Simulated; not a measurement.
Take K$_{2}$S in the anti-fluorite structure (space group Fm-3m, No. 225; a = 7.462 Å) as the base.

Structures relaxed with plane-wave PAW DFT at the PBE level (unnamed code 420 eV), no SOC.

Base:

Simulated powder pattern, Cu Kα1, λ = 1.54056 Å (kinematic, ideal powder, no thermal factors, no anomalous dispersion; the 14 strongest lines at most, above 2 %, up to 2θ = 90°):

```tsv
2θ (°)	I/Imax (%)	hkl
20.60	23	(111)
23.83	23	(200)
33.95	100	(220)
40.04	9.9	(311)
41.90	6.2	(222)
48.78	16	(400)
53.48	3.9	(331)
54.99	7.3	(420)
60.76	30	(422)
64.88	2.8	(333)
71.46	8.9	(440)
75.28	2.8	(531)
76.54	2.8	(442)
81.52	12	(620)
```

After one change:

Simulated powder pattern, Cu Kα1, λ = 1.54056 Å (kinematic, ideal powder, no thermal factors, no anomalous dispersion; the 14 strongest lines at most, above 2 %, up to 2θ = 90°):

```
2θ (°)  I/Imax (%)
------  ----------
21.13           23
24.45           23
34.85          100
41.11          9.9
43.03          6.2
50.11           16
54.97          3.9
56.52          7.1
62.49           29
66.75          2.8
73.58          8.8
77.56          2.8
78.88          2.8
84.07           12
```

Which of these changes matches the shifts?
A. isotropic strain −2.50 %
B. isotropic strain −3.00 %
C. isotropic strain −0.50 %
D. isotropic strain +1.50 %

A, isotropic strain −2.50 %. Its volume per atom is 32.09 Å³ against 34.62 Å³, and its space group is Fm-3m (No. 225).

Stability against distortions was not tested.
